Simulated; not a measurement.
**Fe3Pt: pressure series**

Start from Fe3Pt in the Cu3Au type structure (space group Pm-3m, No. 221; a = 3.671 Å; ferromagnetic).

Cell and atoms are relaxed at each pressure.

The values are results of PBEsol, no SOC, not measurements.

Notes on the quantities. enthalpy: H = E + PV relative to the base's energy.

| change | enthalpy | density |
|---|---|---|
| base | – | 12.17 g/cm³ |
| pressure −2 GPa | -0.16 eV/atom | 12.05 g/cm³ |
| pressure −1 GPa | -0.08 eV/atom | 12.11 g/cm³ |
| pressure 0.3 GPa | +0.02 eV/atom | 12.19 g/cm³ |
| pressure 0.7 GPa | +0.05 eV/atom | 12.22 g/cm³ |
| pressure 1.5 GPa | +0.12 eV/atom | 12.26 g/cm³ |
| pressure 3 GPa | +0.23 eV/atom | 12.35 g/cm³ |
| pressure 5 GPa | +0.38 eV/atom | 12.47 g/cm³ |
| pressure 7.5 GPa | +0.57 eV/atom | 12.63 g/cm³ |
| pressure 10 GPa | +0.75 eV/atom | 12.82 g/cm³ |

The magnetic state is the one reached from the starting moments; the real material's order can differ, and small cells can't hold many antiferromagnetic ones. Load acts through the strain it causes; cell and atoms are relaxed under it. Stability against distortions was not tested. No other phases were tried under pressure.
